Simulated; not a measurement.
A self-consistent single point of Cu2WSe4 (I-42m, 7 atoms in the cell) with the unnamed code.

Computed with PBEsol with spin-orbit coupling, PAW files made with PBE (plane waves; the unnamed code).

```xyz
7
Lattice="-2.7801 2.7801 5.6068 2.7801 -2.7801 5.6068 2.7801 2.7801 -5.6068" Properties=species:S:1:pos:R:3 pbc="T T T"
Cu     2.7801     0.0000     0.0000
Cu     0.0000     2.7801     0.0000
W      0.0000     0.0000     0.0000
Se    -1.4332     1.4332     7.0096
Se     1.4332     1.4332     4.2040
Se     1.4332    -1.4332     7.0096
Se     1.3468     1.3468    -1.4028
```

Reference input (self-consistent single point, DFT, PBEsol, plane waves, PAW files made with PBE): kpoints.mp_grid.grid = 3 3 3; hamiltonian.xc = pbesol; hamiltonian.pseudopotentials = {kind: paw} (the program's default PAW files); scf.occupations.method = fermi_dirac; scf.occupations.width = 0.01 eV. This run's input differs from it in these lines:

Unnamed-code input:
```diff
@@ -18,3 +18,6 @@
   xc: pbesol
-  pseudopotentials: { paw: { folder: ./paw }, kind: paw }
+  pseudopotentials: { paw: { folder: ./paw }, kind: paw_fr }
+magnetization:
+  noncollinear: true
+  spin_orbit: true
 scf:
```

Output, abridged:

```
SCF iter   1: F=—  HF=-45161.075234 eV  |F-HF|=—  |Δ(HF+E_count)|=         —  Δρ=5.16e-2  dr2=7.11e0  dr2_m=0.00e0 (ungated)  ethr=3.10e-3  |M|=0.00e0 ∫|m|=0.00e0 μB  |m|>n=0.0e0 m-floor=0.0e0 τ_xc=0.0e0  β_m=0.30  ⟨swp⟩=6.2  Hψ=3631  notcnv=0  defer=54
all-band conjugate gradients solve this SCF's bands
preconditioner: auto → Resta (q_TF=auto, 2.552 Å⁻¹)
   [... lines left out ...]
SCF iter  11: F=—  HF=-45159.448829 eV  |F-HF|=—  |Δ(HF+E_count)|=   6.79e-5  Δρ=1.18e-5  dr2=2.44e-7  dr2_m=0.00e0 (ungated)  ethr=3.84e-9  |M|=0.00e0 ∫|m|=0.00e0 μB  |m|>n=0.0e0 m-floor=0.0e0 τ_xc=0.0e0  β_m=0.97  ⟨swp⟩=2.0  Hψ=1070  notcnv=0  defer=116
SCF iter  12: F=-45159.448829 eV  HF=-45159.448829 eV  |F-HF|=5.49e-9  |Δ(HF+E_count)|=   1.77e-7  Δρ=2.09e-6  dr2=8.79e-9  dr2_m=0.00e0 (ungated)  ethr=8.62e-11  |M|=0.00e0 ∫|m|=0.00e0 μB  |m|>n=0.0e0 m-floor=0.0e0 τ_xc=0.0e0  ⟨swp⟩=11.2  Hψ=4276  notcnv=0
SCF 1 converged in 12 iterations: F = -45159.448829 eV  dr2 = 8.79e-9
Magnetization: |M| = 0.0000 μB,  M = (+0.0000, +0.0000, +0.0000) μB
Absolute magnetization: 0.0000 μB (∫|m|)
  site 0: m = (+0.0000, +0.0000, +0.0000) μB, |m| = 0.0000 μB  (R = 1.00 Å)
  site 1: m = (+0.0000, +0.0000, +0.0000) μB, |m| = 0.0000 μB  (R = 1.00 Å)
  site 2: m = (+0.0000, +0.0000, +0.0000) μB, |m| = 0.0000 μB  (R = 0.98 Å)
  site 3: m = (+0.0000, +0.0000, +0.0000) μB, |m| = 0.0000 μB  (R = 0.98 Å)
  site 4: m = (+0.0000, +0.0000, +0.0000) μB, |m| = 0.0000 μB  (R = 0.98 Å)
  site 5: m = (+0.0000, +0.0000, +0.0000) μB, |m| = 0.0000 μB  (R = 0.98 Å)
  site 6: m = (+0.0000, +0.0000, +0.0000) μB, |m| = 0.0000 μB  (R = 0.98 Å)
Free energy (F): -45159.448829 eV
Internal energy: -45159.448829 eV  (E = F + TS)
E sigma→0 (E₀):  -45159.448829 eV
   [... lines left out ...]
Fermi energy:    7.762915 eV
   [... lines left out ...]
  atom   7  Se     0.01308305     0.01308305     0.02079059
--- Stress (GPa, compression-positive) ---
       -1.516079       0.000000       0.000000
       -0.000000      -1.516079      -0.000000
        0.000000      -0.000000      -0.708325
  P = ⅓ Tr σ = -1.2468 GPa (-12.468 kbar)
  The stress holds the Pulay correction. Without it, at fixed plane waves, as pw.x and ABINIT print it: P = -1.2937 GPa
```

The run converged in 12 iterations. Against the reference run the pressure hardly changes (-1.27 to -1.25 GPa), the largest force goes from 0.032 to 0.028 eV/Å and the gap on the mesh goes from 1.602 to 1.560 eV.

The starting cell comes from a database of computed structures (which also holds hypothetical and non-ambient phases and stackings), without a prior relaxation at this level. The unnamed code's pressure includes its estimate of the finite-basis (Pulay) stress.

Cost on one core of a shared machine: roughly 50 s.
